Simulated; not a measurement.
Registries of Mg-slab on GaN-ML (the planes next to the gap being Ga/N below and Mg above; GaN-ML a predicted or substrate-bound sheet, here free; layers strained to one cell); energies are over the lowest registry tried, which need not be among these:

A. antiparallel, shifted by (2/3,1/3), started at 3.1 Å; facing Mg atop Ga
B. parallel, no shift, started at 3.5 Å; facing Mg atop Ga
C. parallel, shifted by (2/3,1/3), started at 3.1 Å; facing atoms over hollows or bridges

Values marked by level come from PBE+D3(BJ) (plane waves to 420 eV, PAW); PBE (plane waves to 420 eV, PAW); r2SCAN (plane waves to 500 eV, PAW). Geometries and values that name no level are of the first. Scalar-relativistic, without spin–orbit coupling. A dipole correction is on.

**Question.** Order them by energy over the lowest registry, lowest first.

**Answer.** C (27.2 meV/Å²), A (32.4 meV/Å²), B (33.2 meV/Å²)
